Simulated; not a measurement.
## Formation energy of BN (wurtzite, P6₃mc) from the elements: levels of theory

We look at the formation energy of BN (wurtzite, P6₃mc) from the elements. Reaction: B (R-3m) + 1/2 N2 (gas) → BN (wurtzite). Negative: the products are lower in energy. The value is per atom of the solid.

BN (wurtzite, P6₃mc), 4 atoms in the cell, strained: lattice held at the given values. Conventional cell: a = b = 2.554 Å, c = 4.227 Å, α = β = 90.00°, γ = 120.00°.

Setting: static, neutral cells (PAW) whose structures rest at the PBE level. The program runs with its PAW set soft_1. Other levels take these structures. HSE06 runs on coarser k-point meshes, mended by the PBE difference between the two meshes. The lattices are those relaxed with PBE or held as stated, so at other levels the solids can be strained, which adds to the spread. A dispersion term (D3(BJ), or D4 for r2SCAN) was computed beside these levels and is taken off wherever the name lacks it. Space groups of crystals are read within 0.01 Å.

```json
[
 {"Method": "PBE", "value (eV/atom)": "-1.16"},
 {"Method": "PBE+D3(BJ)", "value (eV/atom)": "[?]"},
 {"Method": "LDA", "value (eV/atom)": "-1.53"},
 {"Method": "PBEsol", "value (eV/atom)": "[?]"},
 {"Method": "RPBE", "value (eV/atom)": "-0.99"},
 {"Method": "r2SCAN+D4", "value (eV/atom)": "-1.35"},
 {"Method": "HSE06+D3(BJ)", "value (eV/atom)": "-1.36"}
]
```

Task: Fill in the missing entries.

Result: 
- PBE+D3(BJ), value (eV/atom): -1.26
- PBEsol, value (eV/atom): -1.33

The levels shown span 0.54 eV/atom, from LDA (-1.53) to RPBE (-0.99).

Rough cost of one single point on B (R-3m), against PBEsol's on the same shared machine and with each level's own mesh and cutoff: r2SCAN about 3 times, HSE06 about 6 times (HSE06 on a 5×5×5 mesh, the others on 8×8×8).
